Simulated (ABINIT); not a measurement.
ABINIT 10.0.3, DFT, PBE, plane waves, JTH v2.0 PBE PAW: Li2CN2 (from the phase in space group 139, mp-9610) (Li2CN2), 5 atoms. Basis and mesh were picked for this test and aren't claimed converged.

```
Item                                                                       Result
----------------------------------------  ---------------------------------------
cell                                      5.05, 5.05, 5.05 Å; 137.8, 137.8, 61.1°
task                                                                          scf
ecut                                                                        20 Ha
pawecutdg                                                                   40 Ha
nband                                                                          16
k mesh (ngkpt)                                                              8×8×8
shiftk                                                                      0×0×0
nstep                                                                         100
tolvrs                                                                      1e-09
occopt                                                                          7
tsmear                                                                   0.002 Ha
prtwf                                                                           0
prtden                                                                          0
paral_kgb                                                                       1
ranks over k-points and spins (np_spkpt)                                        2
ranks over bands (npband)                                                       1
ranks over FFT planes (npfft)                                                   1
bands a rank in one block (bandpp)                                             16
wfoptalg                                                                      114
nline                                                                 4 (default)
kptopt                                                                1 (default)
k-points after symmetry                                                        59
bands                                                                          16
symmetry operations                                                            16
```

Settings of this run: diemac = 12, iscf = 12, iprcel = 0, dielng = 1.07748; 2 ranks.

| iteration | deltaE (Ha) | residm | nres2 |
|---|---|---|---|
| 1 | -4.116E+01 | 4.891E-04 | 9.858E+01 |
| 2 | 1.572E-01 | 2.853E-04 | 3.823E+01 |
| 3 | 1.896E-02 | 5.289E-06 | 8.764E+00 |
| 4 | 8.734E-03 | 6.770E-06 | 4.306E+00 |
| 5 | 1.757E-03 | 4.219E-06 | 1.215E+00 |
| 6 | 9.686E-04 | 3.188E-06 | 5.478E-01 |
| 7 | 2.337E-04 | 1.797E-06 | 1.656E-01 |
| 8 | 1.369E-04 | 9.899E-07 | 7.167E-02 |
| 9 | 3.933E-05 | 6.728E-07 | 2.225E-02 |
| 10 | 1.946E-05 | 4.070E-07 | 9.410E-03 |
| 11 | 5.680E-06 | 6.894E-07 | 2.971E-03 |
| 12 | 2.616E-06 | 3.118E-07 | 1.237E-03 |
| 13 | 7.569E-07 | 5.665E-07 | 3.954E-04 |
| 14 | 3.500E-07 | 2.540E-07 | 1.628E-04 |
| 15 | 9.678E-08 | 5.553E-07 | 5.255E-05 |
| 16 | 4.826E-08 | 2.218E-07 | 2.146E-05 |
| 17 | 1.143E-08 | 5.501E-07 | 6.978E-06 |
| 18 | 7.197E-09 | 1.984E-07 | 2.830E-06 |
| 19 | 1.007E-09 | 5.261E-07 | 9.261E-07 |
| 20 | 1.262E-09 | 1.796E-07 | 3.733E-07 |
| 21 | -5.022E-11 | 4.876E-07 | 1.229E-07 |
| 22 | 2.796E-10 | 1.629E-07 | 4.927E-08 |
| 23 | -7.345E-11 | 4.426E-07 | 1.630E-08 |
| 24 | 7.877E-11 | 1.464E-07 | 6.506E-09 |
| 25 | -3.401E-11 | 3.955E-07 | 2.162E-09 |
| 26 | 2.525E-11 | 1.301E-07 | 8.592E-10 |

It converged after 26 SCF iterations.

**Question.** Which change of one setting makes this cycle converge in far fewer steps?

**Answer.** This is not unique; one that fits is iscf = 14 (12 SCF iterations), all else kept. With more settings changed, the fewest of all runs of this system: diemac = 1, iscf = 17 (default), diemix = 0.7 (default), npulayit = 7 (default) (9). The change moves the result by: energy under 0.001 meV/atom, forces (largest component) 0.0062 meV/Å, pressure under 0.001 GPa. Counts are of single runs.
